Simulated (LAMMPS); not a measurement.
System: a symmetric tilt boundary about [1-10] in Ni (fcc), boundary plane (772) of one grain on (-7-72) of the other.

All values are model results, not measurements: classical force field (static), pair style eam/alloy, file CuNi.eam.alloy, run in LAMMPS.

| Quantity | Result |
|---|---|
| boundary energy (lowest found) | 1.15 J/m² |
| excess volume | 0.28 Å |
| Σ | 51 |
| rotation about the axis | 157.2 ° |
| disorientation (full cubic symmetry) | 22.84 ° |
| largest excess energy of an atom | 0.27 eV |
| lattice constant at 0 K | 3.520 Å |
| strongest segregation energy of Cu (against a site inside a grain; negative favours the boundary) | -0.09 eV |
| share of sites within 7 Å that bind Cu by over 0.05 eV | 40 % |
| cost | roughly 24 core-minutes |

Potential: file CuNi.eam.alloy of the LAMMPS distribution; its header cites Onat and Durukanoglu, J Phys Cond Matt, 26, 035404 (2014).
